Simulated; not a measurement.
PBE against r2SCAN: AlN

The reference is AlN in the wurtzite structure (space group P6_3mc, No. 186; a = 3.130 Å, c = 5.017 Å).

(Cell as relaxed with PBE.)

Levels (PAW, earlier PAW set): PBE (420 eV, no spin-orbit coupling); r2SCAN (500 eV, spin-orbit coupling left out).

Each level relaxes its own structure.

```json
[
 {"quantity": "volume per atom", "PBE": "10.64 Å³", "r2SCAN": "10.40 Å³"},
 {"quantity": "lattice parameter a", "PBE": "3.130 Å", "r2SCAN": "3.107 Å"},
 {"quantity": "lattice parameter c", "PBE": "5.017 Å", "r2SCAN": "4.978 Å"},
 {"quantity": "band gap", "PBE": "4.04 eV", "r2SCAN": "4.87 eV"},
 {"quantity": "gap character", "PBE": "direct at Γ", "r2SCAN": "direct at Γ"},
 {"quantity": "electron mass (principal values)", "PBE": "0.28, 0.30, 0.30 mₑ", "r2SCAN": "0.30, 0.31, 0.31 mₑ"}
]
```

PBE's volume per atom lies 0.24 Å³ above r2SCAN's (2.3 %); PBE's lattice parameter a lies 0.023 Å above r2SCAN's (0.7 %); PBE's lattice parameter c lies 0.039 Å above r2SCAN's (0.8 %); PBE's band gap lies 0.835 eV below r2SCAN's; the two agree on the gap character. Neither level is exact; r2SCAN is the comparison here, not a measurement.

Effective masses come from finite differences of ±0.01 Å⁻¹. Whether these cells are dynamically stable was not tested.
